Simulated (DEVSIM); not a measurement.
Device: abrupt In0.49Ga0.51P p-n junction, at 300 K.

| layer (left to right) | material | thickness (μm) | Nd (cm⁻³) | Na (cm⁻³) | τn (s) | τp (s) |
|---|---|---|---|---|---|---|
| 1 | In0.49Ga0.51P | 15.0 | - | 1.8e17 | 4.4e-9 | 4.4e-9 |
| 2 | In0.49Ga0.51P | 1.10 | 1.8e16 | - | 4.4e-9 | 4.4e-9 |

Left contact: ohmic. Right contact: ohmic. Voltage is applied to the left contact. Recombination: SRH at mid-gap, Auger. Mobility is constant in doping.

The device is made up for the run: typed textbook-type constants, with dimensions and the other settings drawn at random. Values at 300 K.

| parameter | In0.49Ga0.51P |
|---|---|
| gap (eV) | 1.89 |
| affinity (eV) | 4 |
| permittivity | 11.8 |
| Nc (cm⁻³) | 9e17 |
| Nv (cm⁻³) | 1.3e19 |
| μn (cm²/Vs) | 1500 |
| μp (cm²/Vs) | 80 |
| Cn (cm⁶/s) | 3e-30 |
| Cp (cm⁶/s) | 3e-30 |

DEVSIM, 1D drift-diffusion, Boltzmann statistics, complete ionisation; no tunnelling, impact ionisation, image-force lowering or self-heating.

Task: Tabulate band edges, carrier densities and field at 1.3 V on the left contact.

Result: Energies count from the Fermi level of the right contact; mesh points crowd at the junctions.

```
x (μm)   Ec (eV)  Ev (eV)  n (cm⁻³)  p (cm⁻³)  field (V/cm)
-------  -------  -------  --------  --------  ------------
0.000      0.479   -1.411     < 1e2    1.8e17           ≈ 0
0.02809    0.479   -1.411   2900000    1.8e17           ≈ 0
0.09363    0.479   -1.411   9600000    1.8e17           ≈ 0
0.2309     0.479   -1.411     2.4e7    1.8e17           ≈ 0
0.7105     0.479   -1.411     7.3e7    1.8e17           ≈ 0
1.567      0.479   -1.411     1.6e8    1.8e17           ≈ 0
3.567      0.479   -1.411     4.1e8    1.8e17           ≈ 0
9.365      0.479   -1.411     2.0e9    1.8e17           ≈ 0
12.41      0.479   -1.411     4.3e9    1.8e17           ≈ 0
13.82      0.479   -1.411     6.0e9    1.8e17           ≈ 0
14.49      0.479   -1.411     7.1e9    1.8e17           ≈ 0
14.84      0.479   -1.411     7.7e9    1.8e17           ≈ 0
14.94      0.479   -1.411     7.9e9    1.8e17          -150
14.98      0.465   -1.425    1.4e10    1.0e17        -14000
15.02      0.359   -1.531    8.4e11    1.7e15        -36000
15.07      0.216   -1.674    2.1e14    6.7e12        -22000
15.17      0.110   -1.780    1.3e16    1.1e11         -2600
15.39      0.101   -1.789    1.8e16    5.5e10           ≈ 0
15.82      0.101   -1.789    1.8e16    2.0e10           ≈ 0
15.98      0.101   -1.789    1.8e16     8.2e9           ≈ 0
16.06      0.101   -1.789    1.8e16     3.0e9           ≈ 0
16.10      0.101   -1.789    1.8e16     < 1e2           ≈ 0
```
